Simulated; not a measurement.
Related cells compared by their size of the site moment on Mn.

Cell A: a cell with two tilt grain boundaries in Al and one Mn near a boundary but off its plane (MnAl103, 2.65 g/cm³), with a, b and their angle held at those of Al (fcc, Fm-3m); spin state with PBE: net moment 2.0 μB a cell, k-point mesh 5×4×2.
```xyz
104
Lattice="8.0811 0.0000 0.0000 0.0000 9.0326 -0.2091 -0.0001 -0.5573 24.3720" Properties=species:S:1:pos:R:3 pbc="T T T"
Al     0.0013     8.6198    12.1097
Al     1.8991     6.7802    13.3292
Al     8.0830     2.2513    13.3565
Al     0.0017     4.9667    14.0894
Al     2.0190     4.1921    12.1389
Al     2.0031     3.1596    15.0158
Al     8.0829     1.2510    15.9721
Al     1.9632     0.4153    14.1551
Al     1.9652    -0.4837    16.8415
Mn     0.0018     7.6038    14.9892
Al     8.0830     4.0083    16.8270
Al     8.0830     6.7921    17.5918
Al     1.9755     5.8650    15.8848
Al     2.0125     4.9758    18.5676
Al     8.0830     0.4639    18.7349
Al     8.0830     3.1751    19.5523
Al     2.0172     2.2384    17.7250
Al     2.0358     1.4065    20.4483
Al     8.0830     8.6173    21.2507
Al     8.0829     5.9192    20.3316
Al     2.0066     7.7033    19.4091
Al     2.0255     6.8330    22.2289
Al     8.0828     2.3156    22.3437
Al     8.0829     5.0331    22.9667
Al     2.0237     4.0969    21.3370
Al     2.0233     3.1262    24.2523
Al     2.0400     0.5230    23.0769
Al     0.0010     8.1647    -0.2049
Al     2.0432     7.1123    10.7662
Al     0.0005     2.6500    10.8235
Al     0.0005     5.3107    10.1650
Al     2.0297     3.5206     9.1935
Al     0.0004     1.6626     8.3038
Al     2.0014     0.7753    10.2996
Al     2.0207    -0.1100     7.4815
Al     0.0004     8.0337     9.1226
Al     0.0003     4.4038     7.3714
Al     0.0003     7.1167     6.4087
Al     2.0211     6.1811     8.2043
Al     2.0202     5.3035     5.5144
Al     0.0003     0.7890     5.6244
Al     0.0003     3.4998     4.6408
Al     2.0183     2.5979     6.4994
Al     2.0194     1.7239     3.8195
Al     0.0004     8.9044     2.7228
Al     0.0004     6.2369     3.7220
Al     2.0235     8.0163     4.5503
Al     2.0220     7.1256     1.7532
Al     0.0005     2.6141     1.8414
Al     0.0005     5.3051     1.1575
Al     2.0209     4.3869     2.8065
Al     2.0154     0.7760     1.2656
Al     4.0415     8.7114    12.0739
Al     6.1855     6.7801    13.3292
Al     4.0424     2.2846    13.4129
Al     4.0422     5.0198    14.0313
Al     6.0642     4.1920    12.1390
Al     6.0817     3.1596    15.0158
Al     4.0424     1.2978    15.9794
Al     6.1211     0.4154    14.1550
Al     6.1196    -0.4837    16.8414
Al     4.0424     7.6858    14.8549
Al     4.0424     4.0444    16.7701
Al     4.0424     6.8054    17.5715
Al     6.1092     5.8650    15.8848
Al     6.0724     4.9758    18.5676
Al     4.0424     0.4498    18.6827
Al     4.0424     3.1913    19.5265
Al     6.0676     2.2384    17.7249
Al     6.0490     1.4064    20.4482
Al     4.0424     8.6106    21.2214
Al     4.0424     5.9359    20.3111
Al     6.0782     7.7033    19.4090
Al     6.0590     6.8330    22.2288
Al     4.0422     2.3195    22.3348
Al     4.0424     5.0291    22.9569
Al     6.0612     4.0969    21.3370
Al     6.0598     3.1261    24.2523
Al     6.0449     0.5230    23.0769
Al     4.0416     8.1761    -0.2032
Al     6.0391     7.1126    10.7664
Al     4.0410     2.5873    10.8545
Al     4.0412     5.2744    10.1737
Al     6.0522     3.5206     9.1935
Al     4.0409     1.6583     8.3025
Al     6.0807     0.7753    10.2995
Al     6.0611    -0.1100     7.4814
Al     4.0410     8.0454     9.1166
Al     4.0409     4.4037     7.3662
Al     4.0409     7.1142     6.4064
Al     6.0608     6.1811     8.2044
Al     6.0616     5.3035     5.5144
Al     4.0409     0.7889     5.6237
Al     4.0409     3.4950     4.6445
Al     6.0634     2.5979     6.4994
Al     6.0624     1.7239     3.8195
Al     4.0409     8.9050     2.7179
Al     4.0409     6.2361     3.7185
Al     6.0583     8.0163     4.5502
Al     6.0601     7.1256     1.7532
Al     4.0410     2.6091     1.8439
Al     4.0411     5.3017     1.1526
Al     6.0610     4.3869     2.8066
Al     6.0667     0.7761     1.2656
```

Cell B: a supercell of 64 sites of Al (fcc, Fm-3m) with Mn on an Al site (12 Al at 2.80 Å); spin state with PBE: net moment 2.4 μB a cell, k-point mesh 4×4×4.
```yaml
crystal:
  lattice:
    - [11.42845, 0.00000, 0.00000]
    - [5.71423, 9.89733, 0.00000]
    - [5.71423, 3.29911, 9.33129]
  atoms:
    - { symbol: Al, position: [0.00000, 0.00000, 0.00000] }
    - { symbol: Al, position: [0.00000, 0.00000, 0.24957] }
    - { symbol: Al, position: [0.00000, 0.00000, 0.50000] }
    - { symbol: Al, position: [0.00000, 0.00000, 0.75043] }
    - { symbol: Al, position: [0.00000, 0.24957, 0.00000] }
    - { symbol: Al, position: [0.99863, 0.25064, 0.25064] }
    - { symbol: Al, position: [0.99863, 0.25064, 0.50009] }
    - { symbol: Al, position: [0.00000, 0.24957, 0.75043] }
    - { symbol: Al, position: [0.00000, 0.50000, 0.00000] }
    - { symbol: Al, position: [0.99863, 0.50009, 0.25064] }
    - { symbol: Al, position: [0.00000, 0.50000, 0.50000] }
    - { symbol: Al, position: [0.00137, 0.49991, 0.74936] }
    - { symbol: Al, position: [0.00000, 0.75043, 0.00000] }
    - { symbol: Al, position: [0.00000, 0.75043, 0.24957] }
    - { symbol: Al, position: [0.00137, 0.74936, 0.49991] }
    - { symbol: Al, position: [0.00137, 0.74936, 0.74936] }
    - { symbol: Al, position: [0.24957, 0.00000, 0.00000] }
    - { symbol: Al, position: [0.25064, 0.99863, 0.25064] }
    - { symbol: Al, position: [0.25064, 0.99863, 0.50009] }
    - { symbol: Al, position: [0.24957, 0.00000, 0.75043] }
    - { symbol: Al, position: [0.25064, 0.25064, 0.99863] }
    - { symbol: Al, position: [0.25000, 0.25000, 0.25000] }
    - { symbol: Al, position: [0.25064, 0.25064, 0.50009] }
    - { symbol: Al, position: [0.24860, 0.24860, 0.75140] }
    - { symbol: Al, position: [0.25064, 0.50009, 0.99863] }
    - { symbol: Al, position: [0.25064, 0.50009, 0.25064] }
    - { symbol: Al, position: [0.25493, 0.50000, 0.50000] }
    - { symbol: Al, position: [0.25493, 0.50000, 0.74507] }
    - { symbol: Al, position: [0.24957, 0.75043, 0.00000] }
    - { symbol: Al, position: [0.24860, 0.75140, 0.24860] }
    - { symbol: Al, position: [0.25493, 0.74507, 0.50000] }
    - { symbol: Al, position: [0.24860, 0.75140, 0.75140] }
    - { symbol: Al, position: [0.50000, 0.00000, 0.00000] }
    - { symbol: Al, position: [0.50009, 0.99863, 0.25064] }
    - { symbol: Al, position: [0.50000, 0.00000, 0.50000] }
    - { symbol: Al, position: [0.49991, 0.00137, 0.74936] }
    - { symbol: Al, position: [0.50009, 0.25064, 0.99863] }
    - { symbol: Al, position: [0.50009, 0.25064, 0.25064] }
    - { symbol: Al, position: [0.50000, 0.25493, 0.50000] }
    - { symbol: Al, position: [0.50000, 0.25493, 0.74507] }
    - { symbol: Al, position: [0.50000, 0.50000, 0.00000] }
    - { symbol: Al, position: [0.50000, 0.50000, 0.25493] }
    - { symbol: Mn, position: [0.50000, 0.50000, 0.50000] }
    - { symbol: Al, position: [0.50000, 0.50000, 0.74507] }
    - { symbol: Al, position: [0.49991, 0.74936, 0.00137] }
    - { symbol: Al, position: [0.50000, 0.74507, 0.25493] }
    - { symbol: Al, position: [0.50000, 0.74507, 0.50000] }
    - { symbol: Al, position: [0.49991, 0.74936, 0.74936] }
    - { symbol: Al, position: [0.75043, 0.00000, 0.00000] }
    - { symbol: Al, position: [0.75043, 0.00000, 0.24957] }
    - { symbol: Al, position: [0.74936, 0.00137, 0.49991] }
    - { symbol: Al, position: [0.74936, 0.00137, 0.74936] }
    - { symbol: Al, position: [0.75043, 0.24957, 0.00000] }
    - { symbol: Al, position: [0.75140, 0.24860, 0.24860] }
    - { symbol: Al, position: [0.74507, 0.25493, 0.50000] }
    - { symbol: Al, position: [0.75140, 0.24860, 0.75140] }
    - { symbol: Al, position: [0.74936, 0.49991, 0.00137] }
    - { symbol: Al, position: [0.74507, 0.50000, 0.25493] }
    - { symbol: Al, position: [0.74507, 0.50000, 0.50000] }
    - { symbol: Al, position: [0.74936, 0.49991, 0.74936] }
    - { symbol: Al, position: [0.74936, 0.74936, 0.00137] }
    - { symbol: Al, position: [0.75140, 0.75140, 0.24860] }
    - { symbol: Al, position: [0.74936, 0.74936, 0.49991] }
    - { symbol: Al, position: [0.75000, 0.75000, 0.75000] }
```

Cell C: a cell with two tilt grain boundaries in Al and one Mn in the plane of a boundary (MnAl103, 2.64 g/cm³), with a, b and their angle held at those of Al (fcc, Fm-3m); spin state with PBE: net moment 3.1 μB a cell, k-point mesh 5×4×2.
```yaml
crystal:
  lattice:
    - [8.08113, 0.00000, 0.00007]
    - [0.00000, 9.03452, 0.09181]
    - [0.00022, 0.24468, 24.41253]
  atoms:
    - { symbol: Al, position: [0.00122, 0.99679, 0.49991] }
    - { symbol: Al, position: [0.25023, 0.79591, 0.55260] }
    - { symbol: Al, position: [0.00872, 0.30158, 0.55208] }
    - { symbol: Al, position: [0.00194, 0.59924, 0.57522] }
    - { symbol: Mn, position: [0.25015, 0.50911, 0.50125] }
    - { symbol: Al, position: [0.25020, 0.40708, 0.61744] }
    - { symbol: Al, position: [0.00126, 0.19771, 0.65733] }
    - { symbol: Al, position: [0.25019, 0.09452, 0.57955] }
    - { symbol: Al, position: [0.25016, 0.00084, 0.69374] }
    - { symbol: Al, position: [0.00036, 0.89973, 0.61898] }
    - { symbol: Al, position: [0.00071, 0.50018, 0.69202] }
    - { symbol: Al, position: [0.99940, 0.80076, 0.73041] }
    - { symbol: Al, position: [0.25016, 0.69873, 0.65907] }
    - { symbol: Al, position: [0.25015, 0.60049, 0.76860] }
    - { symbol: Al, position: [0.99979, 0.10059, 0.76830] }
    - { symbol: Al, position: [0.99981, 0.40049, 0.80511] }
    - { symbol: Al, position: [0.25015, 0.30070, 0.72994] }
    - { symbol: Al, position: [0.25016, 0.20368, 0.84081] }
    - { symbol: Al, position: [0.00048, 0.99947, 0.88005] }
    - { symbol: Al, position: [0.99963, 0.70399, 0.84100] }
    - { symbol: Al, position: [0.25016, 0.90088, 0.80589] }
    - { symbol: Al, position: [0.25018, 0.80218, 0.92065] }
    - { symbol: Al, position: [0.00051, 0.30195, 0.92003] }
    - { symbol: Al, position: [0.99960, 0.59973, 0.94716] }
    - { symbol: Al, position: [0.25018, 0.50011, 0.88002] }
    - { symbol: Al, position: [0.25014, 0.40332, 0.00032] }
    - { symbol: Al, position: [0.25020, 0.09972, 0.94718] }
    - { symbol: Al, position: [0.00009, 0.90282, 0.00013] }
    - { symbol: Al, position: [0.25006, 0.78768, 0.44784] }
    - { symbol: Al, position: [0.00700, 0.29138, 0.44796] }
    - { symbol: Al, position: [0.00370, 0.59247, 0.42416] }
    - { symbol: Al, position: [0.25008, 0.40145, 0.38265] }
    - { symbol: Al, position: [0.00071, 0.19459, 0.34239] }
    - { symbol: Al, position: [0.25010, 0.08865, 0.41999] }
    - { symbol: Al, position: [0.25012, 0.99912, 0.30621] }
    - { symbol: Al, position: [0.00027, 0.89463, 0.38106] }
    - { symbol: Al, position: [0.00050, 0.49859, 0.30794] }
    - { symbol: Al, position: [0.99945, 0.79999, 0.26968] }
    - { symbol: Al, position: [0.25012, 0.69610, 0.34099] }
    - { symbol: Al, position: [0.25013, 0.60026, 0.23161] }
    - { symbol: Al, position: [0.99984, 0.10010, 0.23168] }
    - { symbol: Al, position: [0.99990, 0.40128, 0.19501] }
    - { symbol: Al, position: [0.25013, 0.30007, 0.27012] }
    - { symbol: Al, position: [0.25013, 0.20545, 0.15930] }
    - { symbol: Al, position: [0.00043, 0.00321, 0.12006] }
    - { symbol: Al, position: [0.99985, 0.70561, 0.15919] }
    - { symbol: Al, position: [0.25012, 0.90147, 0.19434] }
    - { symbol: Al, position: [0.25010, 0.80679, 0.08003] }
    - { symbol: Al, position: [0.00035, 0.30669, 0.08070] }
    - { symbol: Al, position: [0.99932, 0.60706, 0.05277] }
    - { symbol: Al, position: [0.25010, 0.50341, 0.12007] }
    - { symbol: Al, position: [0.25008, 0.10713, 0.05278] }
    - { symbol: Al, position: [0.49907, 0.99679, 0.49991] }
    - { symbol: Al, position: [0.75020, 0.80353, 0.55263] }
    - { symbol: Al, position: [0.49175, 0.30155, 0.55208] }
    - { symbol: Al, position: [0.49843, 0.59923, 0.57523] }
    - { symbol: Al, position: [0.75014, 0.49065, 0.49948] }
    - { symbol: Al, position: [0.75020, 0.40296, 0.61651] }
    - { symbol: Al, position: [0.49906, 0.19771, 0.65733] }
    - { symbol: Al, position: [0.75020, 0.10150, 0.57819] }
    - { symbol: Al, position: [0.75016, 0.00136, 0.69284] }
    - { symbol: Al, position: [0.50002, 0.89973, 0.61899] }
    - { symbol: Al, position: [0.49961, 0.50018, 0.69203] }
    - { symbol: Al, position: [0.50090, 0.80076, 0.73041] }
    - { symbol: Al, position: [0.75016, 0.69661, 0.65767] }
    - { symbol: Al, position: [0.75015, 0.59973, 0.76820] }
    - { symbol: Al, position: [0.50052, 0.10059, 0.76830] }
    - { symbol: Al, position: [0.50050, 0.40049, 0.80511] }
    - { symbol: Al, position: [0.75016, 0.30177, 0.72917] }
    - { symbol: Al, position: [0.75016, 0.20404, 0.84077] }
    - { symbol: Al, position: [0.49989, 0.99947, 0.88005] }
    - { symbol: Al, position: [0.50068, 0.70399, 0.84100] }
    - { symbol: Al, position: [0.75016, 0.90108, 0.80551] }
    - { symbol: Al, position: [0.75018, 0.80253, 0.92062] }
    - { symbol: Al, position: [0.49984, 0.30195, 0.92003] }
    - { symbol: Al, position: [0.50081, 0.59973, 0.94716] }
    - { symbol: Al, position: [0.75018, 0.49946, 0.88001] }
    - { symbol: Al, position: [0.75014, 0.40354, 0.00023] }
    - { symbol: Al, position: [0.75020, 0.10011, 0.94710] }
    - { symbol: Al, position: [0.50020, 0.90282, 0.00013] }
    - { symbol: Al, position: [0.75008, 0.79184, 0.44781] }
    - { symbol: Al, position: [0.49309, 0.29142, 0.44797] }
    - { symbol: Al, position: [0.49650, 0.59250, 0.42416] }
    - { symbol: Al, position: [0.75008, 0.39738, 0.38340] }
    - { symbol: Al, position: [0.49953, 0.19460, 0.34239] }
    - { symbol: Al, position: [0.75009, 0.09334, 0.42085] }
    - { symbol: Al, position: [0.75012, 0.99870, 0.30696] }
    - { symbol: Al, position: [0.49991, 0.89463, 0.38106] }
    - { symbol: Al, position: [0.49974, 0.49860, 0.30794] }
    - { symbol: Al, position: [0.50081, 0.79999, 0.26968] }
    - { symbol: Al, position: [0.75012, 0.69347, 0.34232] }
    - { symbol: Al, position: [0.75013, 0.59942, 0.23190] }
    - { symbol: Al, position: [0.50042, 0.10010, 0.23168] }
    - { symbol: Al, position: [0.50035, 0.40129, 0.19501] }
    - { symbol: Al, position: [0.75012, 0.30073, 0.27071] }
    - { symbol: Al, position: [0.75013, 0.20569, 0.15936] }
    - { symbol: Al, position: [0.49976, 0.00321, 0.12006] }
    - { symbol: Al, position: [0.50040, 0.70561, 0.15919] }
    - { symbol: Al, position: [0.75012, 0.90163, 0.19466] }
    - { symbol: Al, position: [0.75010, 0.80735, 0.08018] }
    - { symbol: Al, position: [0.49986, 0.30669, 0.08070] }
    - { symbol: Al, position: [0.50084, 0.60706, 0.05277] }
    - { symbol: Al, position: [0.75010, 0.50337, 0.12030] }
    - { symbol: Al, position: [0.75008, 0.10777, 0.05275] }
```

Plane-wave PAW calculations with the program, its PAW set soft_1, cutoff 420 eV. The structures are at rest with PBE, within the held lattices. Neutral cells; Fermi-Dirac smearing of at most 0.10 eV in the solids, energies taken to zero width. Larger cells are relaxed from a start prepared with the learned potential CHGNet, on a coarser mesh till forces fall under 0.03 eV/Å, which some starts already meet. Cells are local rest points, mostly with their start's symmetry. No search over spin orders was made beyond those shown. No correction for cell size. A dispersion term ran beside these levels; it doesn't touch the electrons. Spin density integrated in a sphere around each atom; mean over the atoms, with the range where they differ.

Values (μB):

| system | PBE |
|---|---|
| A | 2.28 |
| B | 2.61 |
| C | 3.30 |

With PBE the value is lowest for A and highest for C.
